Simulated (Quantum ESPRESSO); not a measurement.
Effort and miss along a sweep of ecutwfc: a (110) slab of CdSe (cut from a parent of space group no. 186; 16 atoms in the cell)

Cell: a = 7.1047 Å, b = 7.5435 Å, c = 16.5191 Å, α = 90.00°, β = 90.00°, γ = 90.00°.

Level of theory: PBE, GBRV 1.5 ultrasoft (PBE) pseudopotentials (plane waves; Quantum ESPRESSO).

Base settings: ecutwfc = 40 Ry; ecutrho = 200 Ry; occupations = smearing; smearing = methfessel-paxton; degauss = 0.0099958 Ry; mixing_mode = local-TF; potentials = {Cd: cd_pbe_v1.uspp.F.UPF, Se: se_pbe_v1.uspp.F.UPF}; K_POINTS = automatic 3 3 1 0 0 0; conv_thr = 1e-09 Ry; mixing_beta = 0.3.

Misses are taken against the tightest run, 80 Ry (ecutrho: 200 Ry → 400 Ry), which need not be fully converged itself. The energy is the free energy per atom.

The count of work is k-points × plane waves × bands × iterations; it is no time, and leaves out set-up, grids and terms that scale otherwise. Core times come from one kind of shared machine and are given to one figure; runs under 30 s give none.

The starting cell comes from a database of computed structures (which also holds hypothetical and non-ambient phases and stackings), without a prior relaxation at this level. The slab is cut from that crystal, and its faces are unrelaxed. Its lattice was rescaled in the plane by a random factor within 2.5 % of one. Spin polarisation is off, though cut faces can carry moments; a gap of a slab can lie between surface states. In the base run, forces exceed 1 eV/Å.

| ecutwfc | energy less reference (meV/atom) | largest difference in the force on any atom (eV/Å) | gap on the mesh less reference (eV) | count of work / reference | core time / reference (rough) |
|---|---|---|---|---|---|
| 16 Ry (ecutrho: 200 Ry → 80 Ry) | 6754.09 | 0.209 | -0.088 | 0.085 | 0.08 |
| 20 Ry (ecutrho: 200 Ry → 100 Ry) | 1109.55 | 0.005 | -0.002 | 0.18 | 0.2 |
| 24 Ry (ecutrho: 200 Ry → 120 Ry) | 160.25 | 0.005 | -0.012 | 0.16 | 0.2 |
| 28 Ry (ecutrho: 200 Ry → 140 Ry) | 75.18 | 0.006 | -0.014 | 0.20 | 0.2 |
| 32 Ry (ecutrho: 200 Ry → 160 Ry) | 75.99 | 0.002 | -0.005 | 0.24 | 0.2 |
| 36 Ry (ecutrho: 200 Ry → 180 Ry) | 60.53 | 0.002 | -0.002 | 0.30 | 0.3 |
| 40 Ry | 49.27 | 0.001 | -0.001 | 0.33 | 0.3 |
| 46 Ry (ecutrho: 200 Ry → 230 Ry) | 46.89 | 0.001 | -0.002 | 0.41 | 0.4 |
| 52 Ry (ecutrho: 200 Ry → 260 Ry) | 38.58 | 0.000 | -0.001 | 0.52 | 0.6 |
| 60 Ry (ecutrho: 200 Ry → 300 Ry) | 14.22 | 0.001 | -0.001 | 0.61 | 0.5 |
| 70 Ry (ecutrho: 200 Ry → 350 Ry) | 1.00 | 0.000 | 0.000 | 0.77 | 0.8 |
| 80 Ry (ecutrho: 200 Ry → 400 Ry) | 0.00 | 0.000 | 0.000 | 1.0 | 1 |

Coarsest setting among those run that, with all tighter ones, holds the energy within 5 meV/atom of the reference: 70 Ry (ecutrho: 200 Ry → 350 Ry), off by 1.00 meV/atom; its saving against the reference is no more than about a factor of 2 in the count of work.

The step from 40 Ry to 70 Ry (ecutrho: 200 Ry → 350 Ry): it takes the miss in the energy from 49 to 1.00 meV/atom, for 2.3 times the count of work and roughly 2 times the time.
